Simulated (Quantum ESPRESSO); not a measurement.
Output of a Quantum ESPRESSO run (abridged):

```
     Message from routine setup:
     using ibrav=0 with symmetry is DISCOURAGED, use correct ibrav instead
     G-vector sticks info
     --------------------
     sticks:   dense  smooth     PW     G-vecs:    dense   smooth      PW
     Sum         913     721    211                83539    59741    9517

     bravais-lattice index     =            0
     lattice parameter (alat)  =       8.0739  a.u.
     unit-cell volume          =    1748.6755 (a.u.)^3
     number of atoms/cell      =            6
     number of atomic types    =            2
     number of electrons       =        60.00
     number of Kohn-Sham states=           36
     kinetic-energy cutoff     =      40.0000  Ry
     charge density cutoff     =     200.0000  Ry
     scf convergence threshold =      1.0E-10
     mixing beta               =       0.7000
     number of iterations used =            8  plain     mixing
     Exchange-correlation= SLA  PW   PSX  PSC
                           (   1   4  10   8   0   0   0)

     crystal axes: (cart. coord. in units of alat)
               a(1) = (   1.000000   0.000000   0.000000 )
               a(2) = (  -0.500000   0.866025   0.000000 )
               a(3) = (   0.000000   0.000000   3.836481 )

     reciprocal axes: (cart. coord. in units 2 pi/alat)
               b(1) = (  1.000000  0.577350 -0.000000 )
               b(2) = (  0.000000  1.154701  0.000000 )
               b(3) = (  0.000000 -0.000000  0.260656 )

     ./sr_pbesol_v1.uspp.F.UPF
     Pseudo is Ultrasoft + core correction, Zval = 10.0
     Using radial grid of  883 points,  6 beta functions with:
     Q(r) pseudized with  6 coefficients,  rinner =    1.400   1.400   1.400
                                                       1.400   1.400

     ./mg_pbesol_v1.4.uspp.F.UPF
     Pseudo is Ultrasoft, Zval = 10.0
     Using radial grid of  821 points,  7 beta functions with:
     Q(r) pseudized with  8 coefficients,  rinner =    1.200   1.200   1.200
                                                       1.200   1.200

     atomic species   valence    mass     pseudopotential
     Sr               10.00    87.62000     Sr( 1.00)
     Mg               10.00    24.30500     Mg( 1.00)

      6 Sym. Ops. (no inversion) found

   Cartesian axes

     site n.     atom                  positions (alat units)
         1        Sr     tau(   1) = (   0.0000000   0.0000000   3.7697649  )
         2        Sr     tau(   2) = (   0.5000000   0.2886751   2.0419288  )
         3        Sr     tau(   3) = (   0.0000000   0.0000000   1.2172004  )
         4        Mg     tau(   4) = (   0.5000000   0.2886751   3.1371291  )
         5        Mg     tau(   5) = (   0.0000000   0.0000000   2.6828513  )
         6        Mg     tau(   6) = (   0.5000000   0.2886751   0.5788099  )

     number of k points=    14  Fermi-Dirac smearing, width (Ry)=  0.0073
                       cart. coord. in units 2pi/alat
        k(    1) = (   0.0000000   0.0000000   0.0000000), wk =   0.0277778
        k(    2) = (   0.0000000   0.0000000  -0.1303278), wk =   0.0277778
        k(    3) = (   0.0000000   0.1924501   0.0000000), wk =   0.1666667
   [... 11 lines left out ...]

     Dense  grid:    83539 G-vectors     FFT dimensions: (  40,  40, 144)

     Smooth grid:    59741 G-vectors     FFT dimensions: (  36,  36, 125)

     Initial potential from superposition of free atoms

     starting charge      59.0070, renormalised to      60.0000

     negative rho (up, down):  1.986E-01 0.000E+00

     Self-consistent Calculation

     iteration #  1     ecut=    40.00 Ry     beta= 0.70
     Davidson diagonalization with overlap
     ethr =  1.00E-02,  avg # of iterations =  4.8

     negative rho (up, down):  1.963E-01 0.000E+00

     total energy              =    -578.33297499 Ry
     estimated scf accuracy    <       8.78087283 Ry

     iteration #  2     ecut=    40.00 Ry     beta= 0.70
     Davidson diagonalization with overlap
     ethr =  1.00E-02,  avg # of iterations = 11.2

     negative rho (up, down):  1.916E-01 0.000E+00

     total energy              =    -551.36638973 Ry
     estimated scf accuracy    <     510.90593740 Ry

     iteration #  3     ecut=    40.00 Ry     beta= 0.70
     Davidson diagonalization with overlap
     ethr =  1.00E-02,  avg # of iterations =  7.5

     negative rho (up, down):  1.950E-01 0.000E+00

     total energy              =    -584.24100541 Ry
     estimated scf accuracy    <      25.63467986 Ry

   [... 15 blocks of this kind left out ...]

     iteration # 19     ecut=    40.00 Ry     beta= 0.70
     Davidson diagonalization with overlap
     ethr =  3.79E-12,  avg # of iterations =  2.4

     negative rho (up, down):  2.031E-01 0.000E+00

     total energy              =    -585.46326505 Ry
     estimated scf accuracy    <          8.6E-10 Ry

     iteration # 20     ecut=    40.00 Ry     beta= 0.70
     Davidson diagonalization with overlap
     ethr =  1.44E-12,  avg # of iterations =  1.4

     negative rho (up, down):  2.031E-01 0.000E+00

     End of self-consistent calculation

          k = 0.0000 0.0000 0.0000 (  7461 PWs)   bands (ev):

   -71.7578 -71.7483 -71.7427 -38.7181 -38.7181 -38.7103 -38.7103 -38.7061
   -38.7017 -38.7017 -38.7017 -38.6898 -32.1306 -32.1088 -31.9824 -14.1774
   -14.0833 -14.0618 -14.0618 -14.0345 -14.0345 -14.0035 -13.9164 -13.9164
    -0.5781   0.2390   0.9025   2.2889   2.3839   4.2237   4.9724   6.3392
     6.5390   6.6165   6.6167   6.7563

          k = 0.0000 0.0000-0.1303 (  7442 PWs)   bands (ev):

   -71.7578 -71.7483 -71.7427 -38.7181 -38.7181 -38.7103 -38.7103 -38.7061
   -38.7017 -38.7017 -38.7017 -38.6898 -32.1306 -32.1088 -31.9824 -14.1774
   -14.0833 -14.0618 -14.0618 -14.0345 -14.0345 -14.0035 -13.9164 -13.9164
    -0.5659   0.1490   1.2843   1.5159   3.2379   3.5990   5.5096   5.8008
     6.6157   6.6157   6.7558   6.7568

   [... 12 blocks of this kind left out ...]

     the Fermi energy is     4.2378 ev

!    total energy              =    -585.46326505 Ry
     estimated scf accuracy    <          2.5E-11 Ry
     smearing contrib. (-TS)   =      -0.01456000 Ry
     internal energy E=F+TS    =    -585.44870505 Ry

     The total energy is F=E-TS. E is the sum of the following terms:
     one-electron contribution =    -455.20319981 Ry
     hartree contribution      =     221.22088743 Ry
     xc contribution           =    -103.52843767 Ry
     ewald contribution        =    -247.93795500 Ry

     convergence has been achieved in  20 iterations

     negative rho (up, down):  2.031E-01 0.000E+00

     Forces acting on atoms (cartesian axes, Ry/au):

     atom    1 type  1   force =     0.00000000   -0.00000000    0.00260208
     atom    2 type  1   force =     0.00000000    0.00000000    0.00392252
     atom    3 type  1   force =     0.00000000    0.00000000   -0.00452492
     atom    4 type  2   force =     0.00000000    0.00000000   -0.00052342
     atom    5 type  2   force =     0.00000000    0.00000000   -0.00113304
     atom    6 type  2   force =     0.00000000   -0.00000000   -0.00034323

     Total force =     0.006656     Total SCF correction =     0.000018

     negative rho (up, down):  2.031E-01 0.000E+00
          total   stress  (Ry/bohr**3)                   (kbar)     P=      -14.56
  -0.00011044   0.00000000   0.00000000          -16.25        0.00        0.00
   0.00000000  -0.00011044   0.00000000            0.00      -16.25        0.00
   0.00000000   0.00000000  -0.00007613            0.00        0.00      -11.20

   JOB DONE.
```

Task: What input produced this log?

Result: Other spellings and defaults could give the same log, and not every line can be read from it. The input that was run (DFT, PBEsol, plane waves, GBRV 1.5 ultrasoft (PBESOL) pseudopotentials):

```fortran
&control
    calculation = 'scf'
    prefix = 'run'
    outdir = './tmp'
    pseudo_dir = './'
    tprnfor = .true.
    tstress = .true.
/
&system
    ibrav = 0
    nat = 6
    ntyp = 2
    ecutwfc = 40
    ecutrho = 200
    occupations = 'smearing'
    smearing = 'fermi-dirac'
    degauss = 0.0073499
/
&electrons
    conv_thr = 1.0d-10
/
ATOMIC_SPECIES
Sr    87.6200  sr_pbesol_v1.uspp.F.UPF
Mg    24.3050  mg_pbesol_v1.4.uspp.F.UPF
ATOMIC_POSITIONS crystal
Sr    0.00000000    0.00000000    0.98261000
Sr    0.66666667    0.33333333    0.53224000
Sr    0.00000000    0.00000000    0.31727000
Mg    0.66666667    0.33333333    0.81771000
Mg    0.00000000    0.00000000    0.69930000
Mg    0.66666667    0.33333333    0.15087000
K_POINTS automatic
6 6 2  0 0 0
CELL_PARAMETERS angstrom
   4.27250881     0.00000000     0.00000000
  -2.13625440     3.70010117     0.00000000
   0.00000000     0.00000000    16.39140000
```

The starting cell comes from a database of computed structures (which also holds hypothetical and non-ambient phases and stackings), without a prior relaxation at this level. Its lattice was rescaled by a random factor within 2.5 % of one.
